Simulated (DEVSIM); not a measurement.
Structure: Ru/ZrO2/SiO2/n-Si capacitor, at 300 K.

Layer 1 from the left is ZrO2, thickness (nm) 3.30. Layer 2 from the left is SiO2, thickness (nm) 0.670. Layer 3 from the left is Si, thickness (nm) 4200, Nd (cm⁻³) 1.9e16.

Metal gate on the left, work function 4.7 eV. Fixed charge at the semiconductor interface 1.4e11 cm⁻² (in units of +e); interface traps 3.4e12 cm⁻² eV⁻¹, uniform in energy, neutral level at 0.5 of the gap above the valence band.

The device is made up for the run: typed textbook-type constants, with dimensions and the other settings drawn at random. Values at 300 K.

ZrO2: gap (eV) 5.7, affinity (eV) 2.6, permittivity 25. SiO2: gap (eV) 9, affinity (eV) 0.9, permittivity 3.9. Si: gap (eV) 1.124, affinity (eV) 4.05, permittivity 11.7, Nc (cm⁻³) 2.86e19, Nv (cm⁻³) 3.1e19.

Simulated with DEVSIM: 1D Poisson equation in equilibrium, Boltzmann statistics, complete ionisation; no quantum confinement or tunnelling. Metal contacts follow the ideal Schottky-Mott rule: no Fermi-level pinning, no interface dipoles.

Question: What does the simulation give for the flat-band voltage, the minimum of the low-frequency capacitance?

Answer: flat-band voltage 0.52 V; minimum of the low-frequency capacitance 0.495 μF/cm².
